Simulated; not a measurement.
TlBiS2 under a change: isotropic strain −0.60 %

Base system: TlBiS$_{2}$ (space group R-3m, No. 166; a = 4.1572 Å, c = 22.3342 Å (hexagonal axes)).

It is then changed as follows: an isotropic linear strain of −0.60 %, atoms relaxed at fixed cell.

All numbers come from PBE (PAW; 420 eV plane waves; no spin-orbit coupling). Settings: 9×9×9 k-points, 0.05 eV Fermi–Dirac smearing.

```csv
quantity,base,changed,shift
volume per atom,27.86 Å³,27.36 Å³,-0.50 Å³
space group,R-3m (No. 166),R-3m (No. 166),–
shortest interatomic distance,2.866 Å,2.856 Å,-0.010 Å
energy relative to the base (free energy F),0 meV/atom,+1.2 meV/atom,+1.2 meV/atom
"pressure (mean of the normal stresses, compression positive)",0.00 GPa,0.77 GPa,+0.77 GPa
band gap,0.50 eV,0.44 eV,-0.054 eV
gap character,direct at Γ,direct at Γ,–
mean gap deformation potential ΔEg/Δln V,–,+3.0 eV,–
width of the top valence band,1.72 eV,1.84 eV,+0.12 eV
electron mass,"0.21 mₑ along c, 0.15 mₑ across (at Γ)","0.19 mₑ along c, 0.15 mₑ across (at Γ)",–
"valence-band top at Γ (three highest levels, from the VBM)","0.00, -1.44, -1.44 eV","0.00, -1.53, -1.53 eV",–
```

Final structure:

```xyz
4
Lattice="2.0661 1.1929 7.4001 -2.0661 1.1929 7.4001 0.0000 -2.3858 7.4001" Properties=species:S:1:pos:R:3 pbc="T T T"
Tl     0.0000     0.0000    11.1001
Bi     0.0000     0.0000     0.0000
S      0.0000     0.0000     5.8296
S      0.0000     0.0000    16.3706
```

With Bi and Tl present, leaving out spin-orbit coupling can change the band edges. Effective masses come from finite differences of ±0.01 Å⁻¹. No phonon test of stability was made.
